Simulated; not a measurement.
Start of a relaxation of (MgS)18/(ZnSe)2 zinc blende (110) superlattice on GaAs (MgS held in this type, which need not be the stable form) (the substrate's cell is 0.1 % off cubic on its mesh, so the two in-plane strains differ):

```yaml
crystal:
  lattice:
    - [4.06417, 0.00000, 0.00000]
    - [0.00000, 5.74176, 0.00000]
    - [0.00000, 0.00000, 40.08896]
  atoms:
    - { symbol: Mg, position: [0.00000, 0.00000, 0.00000] }
    - { symbol: S, position: [0.50000, 0.25000, 0.00000] }
    - { symbol: Mg, position: [0.50000, 0.50000, 0.04994] }
    - { symbol: S, position: [0.00000, 0.75000, 0.04994] }
    - { symbol: Mg, position: [0.00000, 0.00000, 0.09988] }
    - { symbol: S, position: [0.50000, 0.25000, 0.09988] }
    - { symbol: Mg, position: [0.50000, 0.50000, 0.14982] }
    - { symbol: S, position: [0.00000, 0.75000, 0.14982] }
    - { symbol: Mg, position: [0.00000, 0.00000, 0.19976] }
    - { symbol: S, position: [0.50000, 0.25000, 0.19976] }
    - { symbol: Mg, position: [0.50000, 0.50000, 0.24970] }
    - { symbol: S, position: [0.00000, 0.75000, 0.24970] }
    - { symbol: Mg, position: [0.00000, 0.00000, 0.29964] }
    - { symbol: S, position: [0.50000, 0.25000, 0.29964] }
    - { symbol: Mg, position: [0.50000, 0.50000, 0.34958] }
    - { symbol: S, position: [0.00000, 0.75000, 0.34958] }
    - { symbol: Mg, position: [0.00000, 0.00000, 0.39952] }
    - { symbol: S, position: [0.50000, 0.25000, 0.39952] }
    - { symbol: Mg, position: [0.50000, 0.50000, 0.44946] }
    - { symbol: S, position: [0.00000, 0.75000, 0.44946] }
    - { symbol: Mg, position: [0.00000, 0.00000, 0.49940] }
    - { symbol: S, position: [0.50000, 0.25000, 0.49940] }
    - { symbol: Mg, position: [0.50000, 0.50000, 0.54934] }
    - { symbol: S, position: [0.00000, 0.75000, 0.54934] }
    - { symbol: Mg, position: [0.00000, 0.00000, 0.59928] }
    - { symbol: S, position: [0.50000, 0.25000, 0.59928] }
    - { symbol: Mg, position: [0.50000, 0.50000, 0.64922] }
    - { symbol: S, position: [0.00000, 0.75000, 0.64922] }
    - { symbol: Mg, position: [0.00000, 0.00000, 0.69916] }
    - { symbol: S, position: [0.50000, 0.25000, 0.69916] }
    - { symbol: Mg, position: [0.50000, 0.50000, 0.74910] }
    - { symbol: S, position: [0.00000, 0.75000, 0.74910] }
    - { symbol: Mg, position: [0.00000, 0.00000, 0.79904] }
    - { symbol: S, position: [0.50000, 0.25000, 0.79904] }
    - { symbol: Mg, position: [0.50000, 0.50000, 0.84898] }
    - { symbol: S, position: [0.00000, 0.75000, 0.84898] }
    - { symbol: Zn, position: [0.00000, 0.00000, 0.89922] }
    - { symbol: Se, position: [0.50000, 0.25000, 0.89922] }
    - { symbol: Zn, position: [0.50000, 0.50000, 0.94976] }
    - { symbol: Se, position: [0.00000, 0.75000, 0.94976] }
```

Computed with PBE (plane waves to 420 eV, PAW). Scalar-relativistic, without spin–orbit coupling. Its k-point mesh 6×4×1, Fermi–Dirac width 0.01 eV.

Held fixed: cell quantities a, b, angles; free forces relaxed under 0.02 eV/Å.

Q: What does it relax into, and how much energy is released?

A: The energy falls by 0.159 eV, and the end has space group Pmn2_1, which the start had and the run cannot lower.

```yaml
crystal:
  lattice:
    - [4.06417, 0.00000, 0.00000]
    - [0.00000, 5.74176, 0.00000]
    - [0.00000, 0.00000, 40.04678]
  atoms:
    - { symbol: Mg, position: [0.00000, 0.00264, 0.00012] }
    - { symbol: S, position: [0.50000, 0.24794, 0.00000] }
    - { symbol: Mg, position: [0.50000, 0.50535, 0.04963] }
    - { symbol: S, position: [0.00000, 0.75130, 0.05012] }
    - { symbol: Mg, position: [0.00000, 0.00513, 0.09990] }
    - { symbol: S, position: [0.50000, 0.25225, 0.09966] }
    - { symbol: Mg, position: [0.50000, 0.50469, 0.14967] }
    - { symbol: S, position: [0.00000, 0.75192, 0.14979] }
    - { symbol: Mg, position: [0.00000, 0.00467, 0.19972] }
    - { symbol: S, position: [0.50000, 0.25191, 0.19965] }
    - { symbol: Mg, position: [0.50000, 0.50450, 0.24962] }
    - { symbol: S, position: [0.00000, 0.75173, 0.24966] }
    - { symbol: Mg, position: [0.00000, 0.00442, 0.29961] }
    - { symbol: S, position: [0.50000, 0.25167, 0.29958] }
    - { symbol: Mg, position: [0.50000, 0.50434, 0.34955] }
    - { symbol: S, position: [0.00000, 0.75158, 0.34956] }
    - { symbol: Mg, position: [0.00000, 0.00431, 0.39952] }
    - { symbol: S, position: [0.50000, 0.25155, 0.39951] }
    - { symbol: Mg, position: [0.50000, 0.50431, 0.44946] }
    - { symbol: S, position: [0.00000, 0.75155, 0.44947] }
    - { symbol: Mg, position: [0.00000, 0.00434, 0.49943] }
    - { symbol: S, position: [0.50000, 0.25158, 0.49942] }
    - { symbol: Mg, position: [0.50000, 0.50442, 0.54937] }
    - { symbol: S, position: [0.00000, 0.75167, 0.54940] }
    - { symbol: Mg, position: [0.00000, 0.00450, 0.59936] }
    - { symbol: S, position: [0.50000, 0.25173, 0.59933] }
    - { symbol: Mg, position: [0.50000, 0.50467, 0.64926] }
    - { symbol: S, position: [0.00000, 0.75191, 0.64933] }
    - { symbol: Mg, position: [0.00000, 0.00469, 0.69931] }
    - { symbol: S, position: [0.50000, 0.25192, 0.69919] }
    - { symbol: Mg, position: [0.50000, 0.50513, 0.74908] }
    - { symbol: S, position: [0.00000, 0.75225, 0.74932] }
    - { symbol: Mg, position: [0.00000, 0.00535, 0.79935] }
    - { symbol: S, position: [0.50000, 0.25130, 0.79886] }
    - { symbol: Mg, position: [0.50000, 0.50264, 0.84886] }
    - { symbol: S, position: [0.00000, 0.74794, 0.84898] }
    - { symbol: Zn, position: [0.00000, 0.97382, 0.89834] }
    - { symbol: Se, position: [0.50000, 0.22427, 0.89999] }
    - { symbol: Zn, position: [0.50000, 0.47382, 0.95064] }
    - { symbol: Se, position: [0.00000, 0.72427, 0.94899] }
```
